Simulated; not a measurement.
BN: response to strain

The reference is BN in the zinc blende structure (space group F-43m, No. 216).

```yaml
crystal:
  lattice:
    - [0.00000, 1.80284, 1.80284]
    - [1.80284, 0.00000, 1.80284]
    - [1.80284, 1.80284, 0.00000]
  atoms:
    - { symbol: B, position: [0.00000, 0.00000, 0.00000] }
    - { symbol: N, position: [0.25000, 0.25000, 0.25000] }
```

Cartesian axes are those of the cell as printed.

Strains are applied to the cell, with the other cell strains held at zero, and any free atomic positions relax.

Method: PBEsol (PAW, without spin-orbit coupling).

Notes on the quantities. energy relative to the base: free energy F.

```csv
uniaxial strain ε_zz (%),energy relative to the base (meV/atom)
-3,13.3
-2,5.9
-1.5,?
-1,1.5
-0.5,0.4
0,0.0
```

Fit ΔE = Aε² + Bε³ (ε in %) to the rows shown and predict the withheld row.

Least squares on the printed values gives A = 1.48 and B = 0.0013 meV/atom (largest residual 0.0 meV/atom); this predicts 3.3 meV/atom, and the run gives 3.3 meV/atom, in agreement. B can't be told from zero at the rounding of the printed energies, so its sign carries no meaning here.

Whether these cells are dynamically stable was not tested.
